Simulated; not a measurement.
Base system: GaAgS$_{2}$ in the chalcopyrite structure (space group I-42d, No. 122; a = 5.651 Å, c = 10.499 Å). Axes: x, y, z lie along a, b, c of the conventional cell.

Computed with PBEsol (PAW; 420 eV plane waves; no SOC).

Before the change:

The band gap is 0.93 eV.

Now apply this change: biaxial strain −2.23 %, plane normal [001], relaxed out of plane (Cartesian); in-plane vectors clamped, the third vector and the atoms free.

**Question.** What happens to the in-plane stress, band gap and ratio −ε⊥/ε∥?

**Answer.** The mean in-plane stress (compression positive) comes out as +1.6 GPa; the band gap increases by 0.016 eV to 0.94 eV; the ratio −ε⊥/ε∥ amounts to 1.44.

Whether these cells are dynamically stable was not tested.
